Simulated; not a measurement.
Start from MgTe in the wurtzite structure (space group P6_3mc, No. 186; a = 4.6086 Å, c = 7.5008 Å).

(Cell as relaxed with PBE.)

Levels (PAW, earlier PAW set): PBE (420 eV, spin-orbit coupling left out); PBEsol (420 eV, no spin-orbit coupling).

Each level relaxes its own structure.

```tsv
base	PBE	PBEsol
volume per atom	34.49 Å³	33.38 Å³
lattice parameter a	4.609 Å	4.561 Å
```

It is then changed as follows: a hydrostatic pressure of 4.2 GPa.

| quantity | PBE | PBEsol |
|---|---|---|
| shortest interatomic distance | 2.725 Å | 2.700 Å |
| c/a ratio | 1.627 | 1.623 |

PBE's shortest interatomic distance lies 0.025 Å above PBEsol's (0.9 %); PBE's c/a ratio lies 0.0032 above PBEsol's. Neither level is exact; PBEsol is the comparison here, not a measurement.

Load acts through the strain it causes; cell and atoms are relaxed under it. No phonon test of stability was made. Tetrahedral semiconductors of this kind turn to denser phases somewhere between about 1 and 50 GPa; those were not computed, so compressed cells here can lie past the real transition.
